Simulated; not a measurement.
Base system: BaTiO$_{3}$ (space group P4mm, No. 99; a = 3.955 Å, c = 4.046 Å). Axes: x, y, z lie along a, b, c of the conventional cell.

Perturbation: the symmetric strain tensor [0.0023 -0.0099 0.0032; -0.0099 -0.0063 0.0132; 0.0032 0.0132 0.0102], atoms relaxed at fixed cell.

Levels (PAW, earlier PAW set): PBEsol (420 eV, no spin-orbit coupling); HSE06 (420 eV, without spin-orbit coupling).

The geometry is relaxed with PBEsol.

- PBEsol lowest conduction level above the VBM at special points: Γ 2.01 eV; X 2.18 eV; Z 2.49 eV

With HSE06 at the same geometry, the lowest conduction level above the VBM at special points becomes Γ 3.51 eV; X 3.68 eV; Z 4.00 eV (PBEsol: Γ 2.01 eV; X 2.18 eV; Z 2.49 eV).

Single points use the geometry relaxed with PBEsol. The hybrid gap comes from the SCF mesh plus the semilocal run's edge points and a few special points and is an upper bound. The levels and masses belong to the bands next to the band gap. Whether these cells are dynamically stable was not tested. The final runs are not spin-polarised. Labels are those of the standard path for the strained cell's own space group, P1, not the tetragonal ones: X is the zone-boundary point (0, 0, 0.5), along c, and Z is (0, -0.5, 0), along b.
